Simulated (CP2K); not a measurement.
CP2K run on SbOF₆ (Ia-3, 32 atoms in the cell): self-consistent single point.

Method: CP2K 2026.2 with PBEsol, GPW, DZVP-MOLOPT-SR-GTH basis, GTH-PBE potentials (GTH_POTENTIALS).

```
CELL_PARAMETERS angstrom
      8.37735     0.00000     0.00000
     -2.79245     7.89824     0.00000
     -2.79245    -3.94912     6.84008
ATOMIC_POSITIONS crystal
  Sb 0.50000 0.00000 0.00000
  Sb 0.50000 0.50000 0.50000
  Sb 0.00000 0.00000 0.50000
  Sb 0.00000 0.50000 0.00000
  O  0.50000 0.00000 0.50000
  O  0.00000 0.00000 0.00000
  O  0.00000 0.50000 0.50000
  O  0.50000 0.50000 0.00000
  F  0.70585 0.01489 0.94020
  F  0.29415 0.98511 0.05980
  F  0.57469 0.76565 0.55980
  F  0.42531 0.23435 0.44020
  F  0.79415 0.73435 0.30904
  F  0.20585 0.26565 0.69096
  F  0.92531 0.48511 0.19096
  F  0.07469 0.51489 0.80904
  F  0.94020 0.70585 0.01489
  F  0.05980 0.29415 0.98511
  F  0.55980 0.57469 0.76565
  F  0.44020 0.42531 0.23435
  F  0.30904 0.79415 0.73435
  F  0.69096 0.20585 0.26565
  F  0.19096 0.92531 0.48511
  F  0.80904 0.07469 0.51489
  F  0.01489 0.94020 0.70585
  F  0.98511 0.05980 0.29415
  F  0.76565 0.55980 0.57469
  F  0.23435 0.44020 0.42531
  F  0.73435 0.30904 0.79415
  F  0.26565 0.69096 0.20585
  F  0.48511 0.19096 0.92531
  F  0.51489 0.80904 0.07469
```

Reference input (self-consistent single point, DFT LDA (Pade form), GPW, DZVP-MOLOPT-SR-GTH basis, GTH-PADE potentials (GTH_POTENTIALS)): CUTOFF = 550 Ry; REL_CUTOFF = 40 Ry; SMEAR/METHOD = FERMI_DIRAC; ELECTRONIC_TEMPERATURE = 580.23 K; KPOINTS/SCHEME = MONKHORST-PACK 3 3 3; XC_FUNCTIONAL = PADE; Sb/BASIS_SET = DZVP-MOLOPT-SR-GTH; Sb/POTENTIAL = GTH-PADE-q5; O/BASIS_SET = DZVP-MOLOPT-SR-GTH; O/POTENTIAL = GTH-PADE-q6; F/BASIS_SET = DZVP-MOLOPT-SR-GTH; F/POTENTIAL = GTH-PADE-q7. This run's input differs from it in these lines:

```diff
@@ -43,3 +43,6 @@
     &XC
-      &XC_FUNCTIONAL PADE
+      &XC_FUNCTIONAL
+        &PBE
+          PARAMETRIZATION PBESOL
+        &END PBE
       &END XC_FUNCTIONAL
@@ -104,3 +107,3 @@
       BASIS_SET DZVP-MOLOPT-SR-GTH
-      POTENTIAL GTH-PADE-q5
+      POTENTIAL GTH-PBE-q5
     &END KIND
@@ -108,3 +111,3 @@
       BASIS_SET DZVP-MOLOPT-SR-GTH
-      POTENTIAL GTH-PADE-q6
+      POTENTIAL GTH-PBE-q6
     &END KIND
@@ -112,3 +115,3 @@
       BASIS_SET DZVP-MOLOPT-SR-GTH
-      POTENTIAL GTH-PADE-q7
+      POTENTIAL GTH-PBE-q7
     &END KIND
```

Log, with long lists cut:

```
 SCF WAVEFUNCTION OPTIMIZATION

  Step     Update method      Time    Convergence         Total energy    Change
     1 NoMix/Diag. 0.20E+00      -     1.18298307      -664.9094456965 -6.65E+02
     2 Broy./Diag. 0.20E+00      -     0.24540048      -640.4620726940  2.44E+01
     3 Broy./Diag. 0.20E+00      -     0.54488196      -654.4842773661 -1.40E+01
     4 Broy./Diag. 0.20E+00      -     0.17562894      -668.9820716704 -1.45E+01
     5 Broy./Diag. 0.20E+00      -     0.10092597      -667.6977128258  1.28E+00
     6 Broy./Diag. 0.20E+00      -     0.49568615      -669.3625100808 -1.66E+00
   [... 38 lines left out ...]
    45 Broy./Diag. 0.20E+00      -     0.00000300      -664.8596399579 -3.77E-06
    46 Broy./Diag. 0.20E+00      -     0.00000256      -664.8596430372 -3.08E-06
    47 Broy./Diag. 0.20E+00      -     0.00000158      -664.8596482101 -5.17E-06
    48 Broy./Diag. 0.20E+00      -     0.00000097      -664.8596503431 -2.13E-06
  *** SCF run converged in    48 steps ***

  Overlap energy of the core charge distribution:               0.00000152790540
  Self energy of the core charge distribution:              -1757.41589022454764
  Core Hamiltonian energy:                                    487.16493601649563
  Hartree energy:                                             733.38944459070092
  Exchange-correlation energy:                               -127.98237505757413
  Electronic entropic energy:                                  -0.01576719640971
  Fermi energy:                                                -0.06024546027440

  Total energy:                                              -664.85965034310129
  Total energy (extrapolated to T->0):                       -664.85176674489639

   [... lines left out ...]

 STRESS| Analytical stress tensor [bar]
 STRESS|                        x                   y                   z
 STRESS|      x        2.43759898235E+04  -1.38470476802E+02  -2.39853112538E+02
 STRESS|      y       -1.38470476802E+02   2.42781547771E+04  -3.39235346655E+02
 STRESS|      z       -2.39853112538E+02  -3.39235346655E+02   2.38865339698E+04
 STRESS| 1/3 Trace                                             2.41802261901E+04
```

The run converged in 48 iterations. Against the reference run the pressure goes from -4.20 to 2.42 GPa and the largest force goes from 0.320 to 1.083 eV/Å.

The starting cell comes from a database of computed structures (which also holds hypothetical and non-ambient phases and stackings), without a prior relaxation at this level. Values carry the incompleteness of an atom-centred basis. The potentials were made for another functional than the one used. Forces in this geometry exceed 1 eV/Å. Both runs are without spin polarisation, though the formula unit has an odd number of electrons and the O atoms stand alone between SbF₆ octahedra: a magnetic state, not tried here, may well lie lower and change the energy, forces, pressure and gap. The run gives no clean gap (levels at the Fermi energy touch, overlap or are partly filled at this smearing), which alone does not show that the compound is a metal.

Cost on one core of a shared machine: roughly 7 min.
